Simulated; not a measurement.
Cu_Ga+Ga_Cu in chalcopyrite CuGaSe2 (start: the Ga site; Cu 4.00 Å away; 64-site cell, 2×2×2 shifted sampling), charge 0. Calculation: PBE, PAW (plane waves to 420 eV).

One Cu and one Ga swap places, so the composition stays that of the perfect cell and no chemical potential enters. The atoms are relaxed in the fixed cell.

What is the formation energy of the pair?

E_f = E(defect) − E(perfect) − Σ n μ = 0.861 − (0.000) = 0.86 eV.
